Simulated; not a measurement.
Step 1 of the relaxation of Sr on the Hf site + O vacancy in polar orthorhombic HfO2, charge 0: positions (Å) and forces (eV/Å). Calculation: PBE, PAW (plane waves to 420 eV). 2×2×2 shifted k-points, no spin polarisation. The relaxation began from host sites, with small random moves.

```
95
Lattice="10.5877 0.0000 0.0000 0.0000 10.1382 0.0000 0.0000 0.0000 10.2024" Properties=species:S:1:pos:R:3:forces:R:3 pbc="T T T"
Sr     0.1285     1.3764     1.2903   -1.0151   -2.6257   -0.4633
Hf     2.4659     1.3515     3.8692   -1.2982    0.0610   -0.7764
Hf     2.8214     3.7217     1.3297   -1.3618   -1.3361   -0.0434
Hf     5.1131     3.7155     3.8720   -0.0897   -0.0666   -0.0455
O      0.7515     0.3050     3.1674    0.3244   -2.0533    2.2303
O      1.1754     2.6768     0.0440    2.5065    3.6498   -2.7841
O      1.4217     2.7458     2.6516    1.4233    1.1410    0.4561
O      1.8888     0.3810     0.5839    3.3046   -3.8550   -1.4411
O      3.3657     4.7321     3.1382    0.1293    0.2767    0.1841
O      3.8553     2.3534     0.0477    0.3121   -0.1046   -0.0872
O      4.0864     2.3524     2.5950    0.2697   -0.0451   -0.0952
O      4.5731     4.7230     0.5900    0.2057    0.4096    0.0215
Hf     0.1713     1.3550     6.4152   -0.1003    0.4038   -0.4494
Hf     2.5219     1.3479     8.9366   -1.5710    0.9408    1.9816
Hf     2.8262     3.7220     6.4171   -0.4384   -0.3257   -0.1572
Hf     5.1200     3.7103     8.9723    0.3621   -0.3272    0.4257
O      0.6881     0.3962     8.2542   -0.5584   -1.7308    0.7131
O      1.2068     2.7250     5.1421    0.1211    0.0388    0.5435
O      1.4266     2.7262     7.6938    0.3612    0.1875   -0.4382
O      1.9282     0.3412     5.6857    0.2959   -0.3016    0.6616
O      3.3635     4.7288     8.2350   -0.1745    0.3692    0.1313
O      3.8594     2.3392     5.1420    0.3427    0.2216    0.2513
O      4.0823     2.3379     7.6950    0.1350    0.1044   -0.1156
O      4.5832     4.7352     5.6922    0.0126   -0.0600   -0.0292
Hf     0.1765     6.4137     1.3274   -0.0995   -1.7612    0.8226
Hf     2.4687     6.4259     3.8707    0.1962   -0.6248    0.4132
Hf     2.8151     8.7309     1.3382   -0.1211    2.7014   -0.1689
Hf     5.1215     8.7896     3.8630   -0.6659    0.1721    0.3894
O      0.7121     5.4058     3.1482    0.0098    0.6898   -0.3786
O      1.1817     7.8075     0.0954   -0.6028    0.4863   -0.4710
O      1.4709     7.7453     2.6000   -0.6885    0.1345   -0.2366
O      1.9254     5.4117     0.5897   -0.1283    0.7128   -0.1819
O      3.3619     9.8036     3.1383    0.6209   -0.6155   -0.1137
O      3.8693     7.4152     0.0468   -0.2689   -0.1565   -0.1001
O      4.0759     7.4148     2.6051    0.3302   -0.0522   -0.1247
O      4.5732     9.7969     0.5945    0.3940   -0.1456   -0.0581
Hf     0.1763     6.4163     6.4147   -0.1968   -0.2796   -0.4968
Hf     2.4806     6.4156     8.9786    0.4370   -0.8924   -0.2397
Hf     2.8167     8.7844     6.4148    0.0918    0.5040   -0.4439
Hf     5.1138     8.7924     8.9759   -0.2200    0.1187   -0.1002
O      0.7210     5.4132     8.2400    0.3415    0.8578   -0.2066
O      1.2119     7.7898     5.1565   -0.0027   -0.0016   -0.0851
O      1.4285     7.7849     7.6978   -0.4868    0.4984    0.8579
O      1.9258     5.4132     5.6942    0.0228    0.0313    0.0812
O      3.3625     9.7998     8.2500    0.1810   -0.7497   -0.4370
O      3.8599     7.4061     5.1490    0.0899    0.1655   -0.0190
O      4.0869     7.4149     7.6922   -0.2509    0.0601    0.2151
O      4.5862     9.7950     5.6996    0.0364   -0.1527   -0.1175
Hf     5.4672     1.3479     1.3300   -0.7259    0.9915   -0.2924
Hf     7.7331     1.3242     3.9132    1.3700    1.4450   -0.7372
Hf     8.1274     3.7242     1.3794    0.6434   -1.6145   -0.9066
Hf    10.4096     3.7262     3.8710    0.1276   -1.7205   -0.7362
O      6.0118     0.3437     3.1344    0.1638   -0.3789   -0.0522
O      6.5105     2.7150     0.0487   -0.6285    0.0222    0.0533
O      6.7303     2.7165     2.6027   -0.2924   -0.1034    0.2805
O      7.2341     0.3845     0.5483    1.4078   -1.9175    0.8250
O      8.6592     4.7332     3.1408   -0.1769    0.5629    0.2334
O      9.1079     2.3078     0.0441   -2.1101    1.1921   -1.6953
O      9.4197     2.3068     2.5928   -3.8344    2.9779    3.5298
O      9.8803     4.7230     0.5843    0.0871    0.7226    0.1162
Hf     5.4724     1.3495     6.4292   -0.2707    0.2675   -0.0176
Hf     7.7892     1.3035     8.9413   -0.1728    3.3210    0.1963
Hf     8.1079     3.7246     6.4179    0.3273   -0.4463    0.1277
Hf    10.4312     3.7655     8.9385    0.1059   -2.4231    1.5687
O      6.0022     0.3407     8.2504   -0.0606   -0.2173   -0.0818
O      6.5131     2.7175     5.1517   -0.1816   -0.0529   -0.0636
O      6.7223     2.7299     7.6956    0.0043   -0.1876   -0.0543
O      7.2349     0.3392     5.6871   -0.2247   -0.2369    0.3009
O      8.6571     4.7255     8.2345   -0.2714    0.5332   -0.0478
O      9.1482     2.3399     5.1510   -0.2046    0.0869    0.2612
O      9.3757     2.3413     7.7062   -0.0506    0.0922   -0.3699
O      9.8662     4.7256     5.6924    0.0455    0.3336    0.2923
Hf     5.4713     6.4122     1.3246   -0.1186   -0.6809   -0.1933
Hf     7.7596     6.4188     3.8692    0.2319   -0.4267    0.4897
Hf     8.1005     8.8438     1.3025   -3.0821   -2.2166    2.2283
Hf    10.3968     8.7711     3.8174    1.6849    1.3442    1.7654
O      6.0104     5.4176     3.1359   -0.0120    0.0794   -0.0021
O      6.5087     7.7834     0.0474    0.3091    0.5416    0.2533
O      6.7325     7.7856     2.6008    0.4980    0.9532   -0.9770
O      7.2312     5.4105     0.5993   -0.0764    0.3889   -0.1268
O      8.6920     9.7674     3.1778   -0.8173    0.0391   -1.8414
O      9.1127     7.3864     0.0141    1.2972    2.8629    1.4801
O      9.3357     7.4201     2.6429    0.3808   -0.1071   -1.8803
Hf     5.4733     6.4248     6.4229   -0.1712   -0.2433   -0.0468
Hf     7.7672     6.4113     8.9685   -0.8452   -1.0223   -0.5880
Hf     8.1179     8.7890     6.4302    0.3102   -0.3186   -0.7772
Hf    10.4587     8.7854     9.0142    1.3075   -0.6679   -4.0088
O      6.0003     5.4122     8.2492    0.1575    0.2118   -0.0096
O      6.5067     7.7837     5.1508    0.0080    0.2226   -0.2252
O      6.7220     7.7948     7.6919    0.1699    0.0433    0.2441
O      7.2198     5.4092     5.6940   -0.0117    0.1438   -0.1333
O      8.6662     9.8343     8.1987    1.0495   -1.2495    1.1765
O      9.1486     7.4155     5.1409   -0.1154   -0.0712    0.3207
O      9.3664     7.4119     7.6959    0.5021    0.6370    0.6102
O      9.8700     9.8029     5.6924   -0.2521   -0.3865    0.0378
```

The cell's energy here lies 5.94 eV above the relaxed end, reached after 6 steps.
